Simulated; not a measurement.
Given:

```xyz
2
Lattice="0.1118 2.3683 2.2053 2.3683 0.1118 2.2053 2.4801 2.4801 0.0000" Properties=species:S:1:pos:R:3 pbc="T T T"
B      0.0000     0.0000     0.0160
P      1.2400     1.2400     1.0867
```

Level of theory: PBE with spin-orbit coupling, rigid bands (plane waves, PAW). Condition of this run: uniaxial stress along [110] of -28 GPa (compression positive) (the target of the relaxation). Geometry: cell and atoms relaxed with PBEsol, then loaded as said.

Is this a good metal at this level?

No. No gap is resolved, and few carriers conduct, as in a semimetal or a zero-gap semiconductor. N(E_F) = 0.022 states/eV a cell at 300 K and the Drude plasma energy along the best axis is 0.46 eV, several times under that of a simple or noble metal.
